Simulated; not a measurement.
Start of a relaxation of Al-slab on hBN (a run towards one local minimum of the spacing) (layers strained to one cell):

```xyz
20
Lattice="5.0176 0.0000 0.0000 -2.5088 4.3454 0.0000 0.0000 0.0000 28.0630" Properties=species:S:1:pos:R:3 pbc="T T T"
B      0.0000     1.4485     9.5000
B     -1.2544     3.6212     9.5000
B      2.5088     1.4485     9.5000
B      1.2544     3.6212     9.5000
N      1.2544     0.7242     9.5000
N      0.0000     2.8969     9.5000
N      3.7632     0.7242     9.5000
N      2.5088     2.8969     9.5000
Al    -0.8363     4.3454    11.6000
Al     1.6726     2.8969    11.6000
Al    -0.8363     1.4485    11.6000
Al     2.5088     1.4485    13.9209
Al     2.5088     4.3454    13.9209
Al     0.0000     2.8969    13.9209
Al     0.8363     4.3454    16.2419
Al    -1.6725     2.8969    16.2419
Al     0.8363     1.4485    16.2419
Al    -0.8363     4.3454    18.5629
Al     1.6726     2.8969    18.5629
Al    -0.8363     1.4485    18.5629
```

These are PBE+D3(BJ) (plane waves to 420 eV, PAW) values and carry that method's errors. No spin–orbit coupling. Its k-point mesh 9×9×1, Fermi–Dirac width 0.05 eV. A dipole correction is on.

Held fixed: the whole cell; x and y of atoms 15, 16, 17, 18, 19, 20 are held; free forces relaxed under 0.012 eV/Å.

Problem. What does it relax into, and how much energy is released?

Solution. The energy falls by 3.059 eV, and the end has space group P3, which the start had and the run cannot lower; the largest move of an atom within the cell is 0.783 Å (N6).

```xyz
20
Lattice="5.0176 0.0000 0.0000 -2.5088 4.3454 0.0000 0.0000 0.0000 28.0630" Properties=species:S:1:pos:R:3 pbc="T T T"
B      0.0005     1.4487     8.7244
B     -1.2545     3.6206     8.7244
B      2.5088     1.4485     8.7241
B      1.2540     3.6215     8.7244
N      1.2548     0.7238     8.7193
N      0.0000     2.8969     8.7173
N      3.7634     0.7248     8.7193
N      2.5082     2.8968     8.7193
Al    -0.8371     4.3478    12.2508
Al     1.6751     2.8964    12.2508
Al    -0.8380     1.4466    12.2508
Al     2.5088     1.4485    14.5008
Al     2.5088     4.3454    14.5004
Al     0.0000     2.8969    14.5003
Al     0.8363     4.3454    16.6980
Al    -1.6725     2.8969    16.6980
Al     0.8363     1.4485    16.6980
Al    -0.8363     4.3454    18.9522
Al     1.6725     2.8969    18.9522
Al    -0.8363     1.4485    18.9522
```
